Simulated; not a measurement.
Take Ga$_{2}$O$_{3}$ in the corundum structure (space group R-3c, No. 167) as the base.

```cif
data_Ga4O6
_chemical_formula_sum 'Ga4 O6'
_space_group_name_H-M_alt 'P 1'
_space_group_IT_number 1
_cell_length_a 5.39925
_cell_length_b 5.39925
_cell_length_c 5.39925
_cell_angle_alpha 55.860
_cell_angle_beta 55.860
_cell_angle_gamma 55.860
loop_
_space_group_symop_operation_xyz
  'x, y, z'
loop_
_atom_site_label
_atom_site_type_symbol
_atom_site_fract_x
_atom_site_fract_y
_atom_site_fract_z
_atom_site_occupancy
Ga1 Ga 0.35584 0.35584 0.35584 1
Ga2 Ga 0.14416 0.14416 0.14416 1
Ga3 Ga 0.64416 0.64416 0.64416 1
Ga4 Ga 0.85584 0.85584 0.85584 1
O1 O 0.55310 0.94690 0.25000 1
O2 O 0.25000 0.55310 0.94690 1
O3 O 0.94690 0.25000 0.55310 1
O4 O 0.44690 0.05310 0.75000 1
O5 O 0.75000 0.44690 0.05310 1
O6 O 0.05310 0.75000 0.44690 1
```

The values are results of Kohn–Sham DFT with the PBE functional, run with PAW and 420 eV plane waves, no spin-orbit coupling, earlier PAW set, not measurements.

Before the change (lattice parameter a is that of the hexagonal conventional cell; the cell listed above is the rhombohedral primitive one):

```
Quantity                     Result
-------------------  --------------
Band gap                    2.41 eV
Electron mass        0.21 mₑ (at Γ)
Lattice parameter a         5.058 Å
```

Perturbation: cell and atoms relaxed at a pressure of 7 GPa.

**Question.** What happens to the band gap?

**Answer.** The band gap grows by 0.336 eV (2.41 eV → 2.74 eV).

**Question.** What happens to the electron mass?

**Answer.** The electron mass changes from 0.21 mₑ (at Γ) to 0.23 mₑ (at Γ).

**Question.** Predict the new lattice parameter a.

**Answer.** The lattice parameter a drops by 0.049 Å to 5.009 Å.

Load acts through the strain it causes; cell and atoms are relaxed under it. Masses are band curvatures over ±0.01 Å⁻¹ around the edge. Whether these cells are dynamically stable was not tested. Competing high-pressure phases were not computed.
